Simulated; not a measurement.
The reference is RbBr in the rock salt structure (space group Fm-3m, No. 225; a = 6.8433 Å). Axes: x, y, z lie along the cube axes.

Level of theory: PBEsol (PAW; 420 eV plane waves; no SOC).

Base values:

| Item | Result |
|---|---|
| Valence-band top at Γ | 0.00, 0.00, 0.00 eV |

Modification: tensile biaxial strain of 2.50 % in the plane normal to [001], as in epitaxy on a mismatched substrate; the out-of-plane cell vector and the atoms relax.

Q: What happens to the out-of-plane strain?

A: The out-of-plane strain amounts to -0.61 %.

Q: Estimate the effect on the in-plane stress.

A: The mean in-plane stress (compression positive) comes out as -0.7 GPa.

Q: Estimate the effect on the valence-band top at Γ.

A: The valence-band top at Γ (three highest levels, from the VBM) becomes 0.00, -0.03, -0.03 eV (base: 0.00, 0.00, 0.00 eV).

Q: Predict the new energy relative to the base.

A: The energy goes up by 5.0 meV/atom.

The levels and masses belong to the bands next to the band gap. No phonon test of stability was made.
